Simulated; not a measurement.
(Ga,In)2O3: Ga₅In₃O₁₂

A 20-atom cell of (Ga,In)2O3 started in the beta-gallia structure, site fractions Ga 0.625, In 0.375, short-range order +0.27 among the nearest mixed sites (0 is random, a negative value favours unlike neighbours), space group Pm at the end.

Methods: PBE (plane waves to 420 eV, PAW); HSE06 (plane waves to 420 eV, PAW). Geometries and values that name no level are of the first. Spin–orbit coupling is left out; PBE gaps are too small against experiment. Its k-point mesh 7×2×4, Fermi–Dirac width 0.01 eV. HSE06 ran on meshes of its own (5×2×3); its edges and gaps are taken over the mesh and over extra points off it, mostly where PBE has its edges.

```
Item                                                                                                                                                                                                                      Result
----------------------------------------------  --------------------------------------------------------------------------------------------------------------------------------------------------------------------------------
volume per atom                                                                                                                                                                                                         12.27 Å³
Ga–O bonds                                                                                                                                                                          1.991 Å on average, from 1.881 to 2.284 (24)
In–O bonds                                                                                                                                                                          2.103 Å on average, from 2.028 to 2.243 (14)
check of the structure type                     not passed: over a tenth of the atoms count other neighbours than the ideal type within 1.2 times their shortest bond (scaled by covalent radii), so no mixing enthalpy is given
PBE gap over the mesh and listed points off it                                                                                                                                                                           1.13 eV
HSE06 gap (5×2×3 mesh)                                                                                                                                                                                                   2.74 eV
```

```yaml
crystal:
  lattice:
    - [0.00000, -3.21880, 0.00000]
    - [12.37568, 0.00000, -2.96718]
    - [0.00970, 0.00000, 6.15958]
  atoms:
    - { symbol: In, position: [0.00000, 0.08519, 0.79297] }
    - { symbol: Ga, position: [0.50000, 0.60316, 0.80819] }
    - { symbol: Ga, position: [0.00000, 0.90628, 0.20515] }
    - { symbol: In, position: [0.50000, 0.41996, 0.19446] }
    - { symbol: Ga, position: [0.00000, 0.66969, 0.31307] }
    - { symbol: Ga, position: [0.50000, 0.14974, 0.30892] }
    - { symbol: In, position: [0.00000, 0.34358, 0.66422] }
    - { symbol: Ga, position: [0.50000, 0.83581, 0.70131] }
    - { symbol: O, position: [0.00000, 0.15970, 0.12355] }
    - { symbol: O, position: [0.50000, 0.66481, 0.11803] }
    - { symbol: O, position: [0.00000, 0.83632, 0.89714] }
    - { symbol: O, position: [0.50000, 0.32516, 0.88063] }
    - { symbol: O, position: [0.00000, 0.16378, 0.53399] }
    - { symbol: O, position: [0.50000, 0.68166, 0.58077] }
    - { symbol: O, position: [0.00000, 0.82396, 0.42799] }
    - { symbol: O, position: [0.50000, 0.31974, 0.41871] }
    - { symbol: O, position: [0.00000, 0.51702, 0.29587] }
    - { symbol: O, position: [0.50000, 0.98845, 0.24206] }
    - { symbol: O, position: [0.00000, 0.52054, 0.77261] }
    - { symbol: O, position: [0.50000, 0.98546, 0.72036] }
```
